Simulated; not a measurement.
A structure of NbN(111), Nb-ended-slab on MoS2 (a run towards one local minimum of the spacing) (MoS2 trigonal-prismatic (1H); facing atoms over hollows or bridges; layers strained to one cell) off equilibrium:

```
CELL_PARAMETERS angstrom
      3.15398     0.00000     0.00000
     -1.57699     2.73143     0.00000
      0.00000     0.00000    31.15800
ATOMIC_POSITIONS crystal
  S  0.66667 0.33333 0.28885
  Mo 0.33333 0.66667 0.33892
  S  0.66667 0.33333 0.38899
  Nb 0.33333 0.66667 0.46601
  N  0.00000 0.00000 0.50687
  Nb 0.66667 0.33333 0.54773
  N  0.33333 0.66667 0.58859
  Nb 0.00000 0.00000 0.62945
  N  0.66667 0.33333 0.67030
  Nb 0.33333 0.66667 0.71116
```

Level of theory: PBE+D3(BJ) (plane waves to 420 eV, PAW). Scalar-relativistic, without spin–orbit coupling; the runs are not spin-polarised. Its k-point mesh 15×15×1, Fermi–Dirac width 0.05 eV. A dipole correction is on.

Question: What forces act on the atoms (eV/Å, in the order given)?

Answer: 
| atom | Fx | Fy | Fz |
|---|---|---|---|
| S1 | 0.000 | 0.000 | -0.316 |
| Mo2 | 0.000 | 0.000 | -0.314 |
| S3 | 0.000 | 0.000 | 1.693 |
| Nb4 | 0.000 | 0.000 | -0.135 |
| N5 | 0.000 | 0.000 | -0.800 |
| Nb6 | 0.000 | 0.000 | 0.548 |
| N7 | 0.000 | 0.000 | -0.010 |
| Nb8 | 0.000 | 0.000 | -0.158 |
| N9 | 0.000 | 0.000 | 0.805 |
| Nb10 | 0.000 | 0.000 | -1.313 |
